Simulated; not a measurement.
Consider HgSe in the zinc blende structure (space group F-43m, No. 216).

```
CELL_PARAMETERS angstrom
      0.00000     3.06639     3.06639
      3.06639     0.00000     3.06639
      3.06639     3.06639     0.00000
ATOMIC_POSITIONS crystal
  Hg 0.00000 0.00000 0.00000
  Se 0.25000 0.25000 0.25000
```

Cartesian axes are those of the cell as printed.

All numbers come from PBEsol/PAW, spin-orbit coupling left out.

For the base:

```
Item                Value
---------------  --------
Volume per atom  28.83 Å³
Pressure          0.0 GPa
```

Now apply this change: biaxial strain +0.42 %, plane normal [111], relaxed out of plane (Cartesian); in-plane vectors clamped, the third vector and the atoms free.

Task: What happens to the volume per atom, valley order, pressure and energy relative to the base?

Result: The volume per atom increases by 0.14 Å³, from 28.83 Å³ to 28.97 Å³; the valley order (the lowest conduction-band minima on the path, energy above the VBM, named in the base's zone) amounts to Γ 0.01 eV; L along [111] 0.97 eV; L along [1-1-1] 1.05 eV; the pressure (mean of the normal stresses, compression positive) goes from zero to -0.2 GPa; the energy hardly moves.

Spin-orbit coupling, missing from the scalar runs, can matter with Hg. Whether these cells are dynamically stable was not tested. All final runs are without spin polarisation. Gaps under 0.05 eV, about the width of the smearing, are given as zero.
